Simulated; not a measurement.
Consider OsSi (space group P2_13, No. 198; a = 4.743 Å).

Modification: Te takes the place of Si on all its sites; the structure is relaxed again.

Levels (PAW): PBEsol (420 eV, no spin-orbit coupling); PBEsol+SOC (420 eV, spin-orbit coupling included).

The geometry is relaxed with PBEsol.

```
Item              Result
---------------  -------
PBEsol pressure  0.0 GPa
```

Question: How does going to PBEsol+SOC change the pressure?

Answer: The pressure goes from zero to 0.7 GPa.

Single points use the geometry relaxed with PBEsol. Differences between runs with and without spin-orbit coupling are approximate. No phonon test of stability was made. As relaxed here, OsTe is a hypothetical phase, not in the database extracts checked. The runs without spin-orbit coupling are not spin-polarised.
